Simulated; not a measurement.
Spinel ZnAl2O4, treated with PBE0 (PAW).

From the output:

```
WARN output.stress: scf.exx.energy_threshold = 1e-6 eV is looser than the 1.4e-7 eV advised for a stress under a hybrid functional (1e-8 eV for each atom of …
Crystal: 14 atoms, lattice volume = 132.285 Å³
Basis set: ecut = 460 eV, 2975 PW (Γ), exchange–correlation on 90×90×90 points (8 copies of the dense FFT grid, shifted against one another)
Bands: 56, of which v1, the nominal top of the filled ones, is band 42 counted from 1 (41 counted from 0)
Symmetry: 48 space group operations
Space group: Fd-3m (ITA 227), of the structure as read, at distance tolerance 5.1e-5 Å
k-points: 16 of 216
Functional: x = pbe(κ = 0.804, μ = 0.2195149727645171), c = pbe(β = 0.06672455060314922), warm-up for x = 0.75 pbe(κ = 0.804, μ = 0.2195149727645171) + 0.25 exact, c = pbe(β = 0.06672455060314922)
SCF iter   1: F=—  HF=-13344.165898 eV  |F-HF|=—  |Δ(HF+E_count)|=         —  Δρ=1.80e-3  dr2=1.91e-3
SCF iter   2: F=-13344.168607 eV  HF=-13344.168431 eV  |F-HF|=1.76e-4  |Δ(HF+E_count)|=   2.53e-3  Δρ=7.53e-4  dr2=2.18e-4
Crystal: 14 atoms, lattice volume = 132.285 Å³
Initial density: handed on by an earlier stage of this run
Functional: x = 0.75 pbe(κ = 0.804, μ = 0.2195149727645171) + 0.25 exact, c = pbe(β = 0.06672455060314922)
  ...
Crystal: 14 atoms, lattice volume = 132.285 Å³
SCF iter   5: F=—  HF=-13346.968165 eV  |F-HF|=—  |Δ(HF+E_count)|=   3.20e-8  Δρ=2.90e-6  dr2=6.43e-9
SCF iter   6: F=-13346.968165 eV  HF=-13346.968165 eV  |F-HF|=7.28e-12  |Δ(HF+E_count)|=   2.36e-9  Δρ=1.96e-7  dr2=2.48e-10
SCF 3 converged in 6 iterations: F = -13346.968165 eV  dr2 = 2.48e-10
Free energy (F): -13346.968165 eV
Internal energy: -13346.968165 eV  (E = F + TS)
E sigma→0 (E₀):  -13346.968165 eV
Fermi energy:    9.153099 eV
--- Forces (eV/Å), atoms counted from 1 ---
  atom   1  Al     0.00000000     0.00000000    -0.00000000
  atom   2  Al     0.00000000     0.00000000     0.00000000
  atom   3  Al    -0.00000000    -0.00000000    -0.00000000
  atom   4  Al    -0.00000000     0.00000000     0.00000000
  atom   5  Zn     0.00000000     0.00000000     0.00000000
  atom   6  Zn    -0.00000000    -0.00000000     0.00000000
  atom   7  O      0.04600756    -0.04600756     0.04600756
  atom   8  O      0.04600756    -0.04600756    -0.04600756
  atom   9  O      0.04600756     0.04600756    -0.04600756
  atom  10  O     -0.04600756     0.04600756    -0.04600756
  atom  11  O     -0.04600756    -0.04600756    -0.04600756
  atom  12  O      0.04600756     0.04600756     0.04600756
  atom  13  O     -0.04600756     0.04600756     0.04600756
  atom  14  O     -0.04600756    -0.04600756     0.04600756
--- Stress (GPa, compression-positive) ---
       -0.579170      -0.000000      -0.000000
        0.000000      -0.579170      -0.000000
        0.000000       0.000000      -0.579170
  P = ⅓ Tr σ = -0.5792 GPa (-5.792 kbar)
```

Task: Write an input file that produces this run.

Result: One answer among several that fit: 
Input:
```yaml
crystal:
  lattice:
    - [0.0, 4.04415, 4.04415]
    - [4.04415, 0.0, 4.04415]
    - [4.04415, 4.04415, 0.0]
  atoms:
    - { symbol: Al, position: [0.625, 0.125, 0.625] }
    - { symbol: Al, position: [0.125, 0.625, 0.625] }
    - { symbol: Al, position: [0.625, 0.625, 0.125] }
    - { symbol: Al, position: [0.625, 0.625, 0.625] }
    - { symbol: Zn, position: [0.0, 0.0, 0.0] }
    - { symbol: Zn, position: [0.25, 0.25, 0.25] }
    - { symbol: O, position: [0.38946, 0.83162, 0.38946] }
    - { symbol: O, position: [0.41838, 0.86054, 0.86054] }
    - { symbol: O, position: [0.38946, 0.38946, 0.83162] }
    - { symbol: O, position: [0.86054, 0.41838, 0.86054] }
    - { symbol: O, position: [0.38946, 0.38946, 0.38946] }
    - { symbol: O, position: [0.86054, 0.86054, 0.86054] }
    - { symbol: O, position: [0.83162, 0.38946, 0.38946] }
    - { symbol: O, position: [0.86054, 0.86054, 0.41838] }
basis:
  ecutwfc: 460
  ecutrho_ratio: 4
  xc_grid: 2
kpoints:
  mp_grid: { grid: [6, 6, 6] }
  band_path: { path: [[0, 0, 0], [-0.072917, 0.0, 0.072917]], npoints: 1 }
hamiltonian:
  xc: pbe0
  dispersion: none
  pseudopotentials: { kind: paw }
scf:
  occupations: { method: fermi_dirac, width: 0.01 }
  convergence: { dr2_threshold: 0.0000000014 }
output:
  forces: true
  stress: true
  eigenvalues: true
  write_bands: true
```

The PAW data were made under PBE.

Note: cell and atoms aren't relaxed at this level (largest force 0.05 eV/Å, pressure -0.6 GPa).

Cost on a shared machine: very roughly 5 core-minutes.
